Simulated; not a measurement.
Cell and atoms of amorphous Si16O36 on diamond (111): The frame is taken from a snapshot of dynamics held at 1485 K (mean kinetic temperature of the stretch 1461 K), run with the CHGNet potential and a short-range wall. O atoms were pushed apart under 1.9 Å during the dynamics, to hinder bonds among them. The film was packed at a set density and make-up, and crystal atoms are held in the hot stages. The stretch lasted under a few ps.

```
CELL_PARAMETERS angstrom
      7.57640     0.00000     0.00000
      0.00000     8.74847     0.00000
      0.00000     0.00000    22.55478
ATOMIC_POSITIONS crystal
  C  0.16757 0.08346 0.01547
  C  0.01869 0.31653 0.01853
  C  0.16534 0.58672 0.02432
  C  0.98980 0.82858 0.01402
  C  0.49453 0.09267 0.01506
  C  0.33778 0.32876 0.02230
  C  0.50870 0.57656 0.01540
  C  0.31919 0.84061 0.00854
  C  0.82522 0.09356 0.01658
  C  0.68862 0.34472 0.01607
  C  0.83387 0.56920 0.01433
  C  0.68017 0.82011 0.01110
  C  0.98203 0.00595 0.03712
  C  0.16849 0.24464 0.04351
  C  0.00384 0.49863 0.03908
  C  0.15801 0.74102 0.03250
  C  0.31811 0.99786 0.03506
  C  0.50711 0.24927 0.03505
  C  0.33499 0.50131 0.03729
  C  0.49373 0.75073 0.03378
  C  0.66279 0.00284 0.03735
  C  0.84277 0.26888 0.03679
  C  0.66500 0.50178 0.04158
  C  0.83781 0.74896 0.03416
  C  0.00390 0.00678 0.10760
  C  0.17363 0.25265 0.10801
  C  0.00737 0.49117 0.11022
  C  0.17296 0.75906 0.10408
  C  0.35037 0.00133 0.11017
  C  0.50462 0.25016 0.11115
  C  0.33760 0.50536 0.10494
  C  0.49704 0.75728 0.10373
  C  0.67607 0.99753 0.10913
  C  0.82921 0.24906 0.10502
  C  0.66826 0.49719 0.10603
  C  0.83232 0.74557 0.10699
  C  0.00000 0.16667 0.12758
  C  0.16666 0.41667 0.12758
  C  0.00000 0.66666 0.12758
  C  0.16666 0.91666 0.12758
  C  0.33334 0.16667 0.12758
  C  0.50000 0.41667 0.12758
  C  0.33334 0.66666 0.12758
  C  0.50000 0.91666 0.12758
  C  0.66666 0.16667 0.12758
  C  0.83334 0.41667 0.12758
  C  0.66666 0.66666 0.12758
  C  0.83334 0.91666 0.12758
  C  0.00000 0.16667 0.19615
  C  0.16666 0.41667 0.19615
  C  0.00000 0.66666 0.19615
  C  0.16666 0.91666 0.19615
  C  0.33334 0.16667 0.19615
  C  0.50000 0.41667 0.19615
  C  0.33334 0.66666 0.19615
  C  0.50000 0.91666 0.19615
  C  0.66666 0.16667 0.19615
  C  0.83334 0.41667 0.19615
  C  0.66666 0.66666 0.19615
  C  0.83334 0.91666 0.19615
  C  0.16666 0.08333 0.21901
  C  0.00000 0.33334 0.21901
  C  0.16666 0.58334 0.21901
  C  0.00000 0.83333 0.21901
  C  0.50000 0.08333 0.21901
  C  0.33334 0.33334 0.21901
  C  0.50000 0.58334 0.21901
  C  0.33334 0.83333 0.21901
  C  0.83334 0.08333 0.21901
  C  0.66666 0.33334 0.21901
  C  0.83334 0.58334 0.21901
  C  0.66666 0.83333 0.21901
  C  0.16666 0.08333 0.28757
  C  0.00000 0.33334 0.28757
  C  0.16666 0.58334 0.28757
  C  0.00000 0.83333 0.28757
  C  0.50000 0.08333 0.28757
  C  0.33334 0.33334 0.28757
  C  0.50000 0.58334 0.28757
  C  0.33334 0.83333 0.28757
  C  0.83334 0.08333 0.28757
  C  0.66666 0.33334 0.28757
  C  0.83334 0.58334 0.28757
  C  0.66666 0.83333 0.28757
  C  0.99927 0.00208 0.31148
  C  0.18002 0.25557 0.30949
  C  0.99068 0.50065 0.30838
  C  0.15510 0.75310 0.31244
  C  0.34440 0.00199 0.31343
  C  0.50762 0.24899 0.30844
  C  0.32246 0.50255 0.31333
  C  0.50206 0.74050 0.31248
  C  0.66829 0.00096 0.31420
  C  0.82952 0.25315 0.31116
  C  0.65563 0.49807 0.30412
  C  0.82764 0.75275 0.30542
  C  0.01276 0.01120 0.38273
  C  0.18371 0.26122 0.39158
  C  0.02100 0.50012 0.38402
  C  0.15773 0.76717 0.38068
  C  0.33459 0.99964 0.38467
  C  0.52576 0.25363 0.38157
  C  0.34628 0.51278 0.38146
  C  0.50507 0.74966 0.37762
  C  0.68112 0.01073 0.37728
  C  0.85810 0.25211 0.37786
  C  0.66636 0.51470 0.38079
  C  0.83756 0.76588 0.37987
  C  0.02427 0.17568 0.39276
  C  0.19855 0.42679 0.39123
  C  0.99830 0.68173 0.40469
  C  0.17086 0.93586 0.40369
  C  0.36096 0.17082 0.40872
  C  0.50741 0.44230 0.39045
  C  0.33778 0.68727 0.40338
  C  0.50028 0.92568 0.41060
  C  0.69498 0.17438 0.40406
  C  0.85094 0.42459 0.40933
  C  0.68566 0.67120 0.39258
  C  0.83801 0.92490 0.39879
  Si 0.14070 0.77708 0.50957
  Si 0.45013 0.05268 0.85257
  Si 0.87141 0.55421 0.53036
  Si 0.58595 0.62604 0.93959
  Si 0.25213 0.56499 0.86528
  Si 0.21520 0.47056 0.73123
  Si 0.65456 0.07308 0.63479
  Si 0.83733 0.80022 0.59763
  Si 0.96675 0.17307 0.71871
  Si 0.35453 0.29472 0.93846
  Si 0.11607 0.61035 0.61446
  Si 0.74772 0.32933 0.93446
  Si 0.53818 0.09077 0.49501
  Si 0.15183 0.85450 0.88386
  Si 0.36143 0.17305 0.72449
  Si 0.83652 0.10644 0.84506
  O  0.33684 0.88730 0.84140
  O  0.21240 0.59344 0.67702
  O  0.89359 0.14240 0.78188
  O  0.23287 0.55559 0.79576
  O  0.45424 0.15720 0.79195
  O  0.24449 0.69939 0.56533
  O  0.54117 0.35890 0.90881
  O  0.57632 0.08923 0.57177
  O  0.97534 0.89617 0.55899
  O  0.17530 0.09588 0.71742
  O  0.23102 0.42448 0.90492
  O  0.31029 0.65853 0.45931
  O  0.66429 0.80836 0.94841
  O  0.98489 0.47425 0.57948
  O  0.00145 0.97199 0.86293
  O  0.65424 0.03783 0.86474
  O  0.95526 0.69470 0.64116
  O  0.80138 0.54088 0.94240
  O  0.46398 0.63224 0.88014
  O  0.84594 0.27983 0.87510
  O  0.75163 0.69015 0.55398
  O  0.84153 0.43723 0.46949
  O  0.71619 0.88672 0.64284
  O  0.31593 0.85828 0.95183
  O  0.39510 0.34878 0.71995
  O  0.33967 0.13181 0.90808
  O  0.51042 0.91054 0.47155
  O  0.16723 0.94484 0.46587
  O  0.49489 0.06660 0.68417
  O  0.03778 0.36361 0.71396
  O  0.97592 0.68072 0.47205
  O  0.82241 0.17359 0.65925
  O  0.09317 0.67855 0.88299
  O  0.38001 0.21059 0.47947
  O  0.80535 0.12566 0.95748
  O  0.72163 0.14545 0.46720
```

The numbers are results of PBE, scalar-relativistic without spin-orbit coupling (plane waves to 420 eV, PAW), not measurements. Sampling: a 2×2×1 Γ-centred mesh; Fermi-Dirac width 0.1 eV; no spin polarisation.

What static pressure (without the ions' kinetic part) does the frame have on this sampling and cutoff?

4.04 GPa

Which atoms bear the largest forces, and how large is the r.m.s. force component?

C29 (7.13 eV/Å along [-0.82, 0.15, -0.55]), C110 (6.95 eV/Å along [-0.89, -0.28, 0.36]), C22 (6.91 eV/Å along [0.08, -0.80, 0.60]), Si123 (6.88 eV/Å along [-0.13, -0.22, -0.97]), O157 (6.70 eV/Å along [-0.59, -0.64, -0.50]), C12 (6.18 eV/Å along [-0.81, 0.59, 0.05]), Si136 (6.09 eV/Å along [0.38, -0.12, 0.92]), C2 (5.86 eV/Å along [-0.52, 0.86, -0.01]). The r.m.s. component is 1.88 eV/Å.
